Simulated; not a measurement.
**SnO2 (model structure, started from the SiS2 type, Ibam, No. 72, and relaxed to or very near the tetragonal I4/mcm, No. 140, 6 atoms in the cell): properties by level of theory**

| level (code) | equilibrium volume per atom (Å³/atom) | enthalpy of formation (eV/atom) |
|---|---|---|
| PBE | [?] | -1.154 |
| PBEsol | 15.10 | -1.198 |
| PBE-D3(BJ) | 15.43 | -1.186 |

Question: Fill in the missing entries.

Answer: 
- PBE, equilibrium volume per atom (Å³/atom): 16.76

The program's density-functional and Hartree–Fock values are scalar-relativistic unless marked +SOC, with PAW data made under PBE.

The computed numbers hold no vibrational or temperature effects.

A model structure was made by putting elements into a prototype or built by hand; it is no filed structure, need not be a known phase, and can be a saddle point held by its symmetry.
